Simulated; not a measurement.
Starting structure for Ni on the 1x1 (111) surface of fcc Ni, ferromagnetic, one in a 2x2 cell, started at the site 'hollow Ni-Ni-Ni over Ni at depth 2.0 Å'.

```
CELL_PARAMETERS angstrom
      4.97715     0.00000     0.00000
     -2.48857     4.31034     0.00000
      0.00000     0.00000    25.50000
ATOMIC_POSITIONS crystal
  Ni 0.16667 0.33333 0.38155
  Ni 0.16667 0.83333 0.38155
  Ni 0.66667 0.33333 0.38155
  Ni 0.66667 0.83333 0.38155
  Ni 0.33333 0.16667 0.46024
  Ni 0.33333 0.66667 0.46024
  Ni 0.83333 0.16667 0.46024
  Ni 0.83333 0.66667 0.46024
  Ni 0.00000 0.00000 0.53976
  Ni 0.00000 0.50000 0.53976
  Ni 0.50000 0.00000 0.53976
  Ni 0.50000 0.50000 0.53976
  Ni 0.16667 0.33333 0.61845
  Ni 0.16667 0.83333 0.61845
  Ni 0.66667 0.33333 0.61845
  Ni 0.66667 0.83333 0.61845
  Ni 0.50000 0.50000 0.70080
```

Method: PBE (plane waves to 420 eV, PAW).

Set-up: 17 atoms, 6.0 Å thick at the start under the adsorbate (thin: gaps and levels are the slab's own); mesh 7x7x1; 0.1 eV smearing; dipole correction on; 8 atoms held, the rest relaxed; symmetry of the start imposed; spin-polarised, no spin-orbit, no U, no dispersion correction. Held atoms (counted from 1): 1, 2, 3, 4, 5, 6, 7, 8.

### Question
Which atoms move most when this structure relaxes, how far, and what energy is gained?

### Answer
the energy falls by 0.38 eV. The run ends with a moment of 11.4 μB a cell. At the end it is bonded to 3 Ni. In PBE it is, or lies within 0.03 eV of, the lowest of the starts that converged. Moves over a fifth of the largest (Å, atoms counted from 1):

```csv
atom,Δx,Δy,Δz
Ni17,0.00,0.00,-0.32
Ni14,0.00,0.00,0.07
```

Path of the relaxation:

| step | E − E_final (eV) | largest force component (eV/Å) |
|---|---|---|
| 1 | 0.385 | 1.951 |
| 2 | 0.083 | 1.039 |
| 3 | 0.009 | 0.423 |
| 5 | 0.000 | 0.018 |
